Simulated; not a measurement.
Consider a (001) superlattice of 6 double layers of ZnTe and 6 of CdTe (both in the zinc blende type), in-plane lattice that of CdTe; the cell holds Zn6Te12Cd6. Offsets are the edge of CdTe less that of ZnTe.

Level of theory: PBE (plane waves to 420 eV, PAW). No spin–orbit coupling; with elements this heavy it can move edges by tenths of an eV. Its k-point mesh 5×5×1, Fermi–Dirac width 0.01 eV.

Task: Predict its period, gap and band alignment.

Result: 
- period: 36.86 Å
- in-plane lattice vector: 4.680 Å
- strain of bulk ZnTe held on this lattice, in plane and along the normal: +7.09 %, then -7.99 %
- PBE gap of the superlattice over the mesh and listed points off it: 0.54 eV
- valence offset, CdTe less ZnTe (PBE): -0.22 eV
- conduction offset, CdTe less ZnTe (PBE): -0.13 eV
- alignment (PBE): type II (staggered)
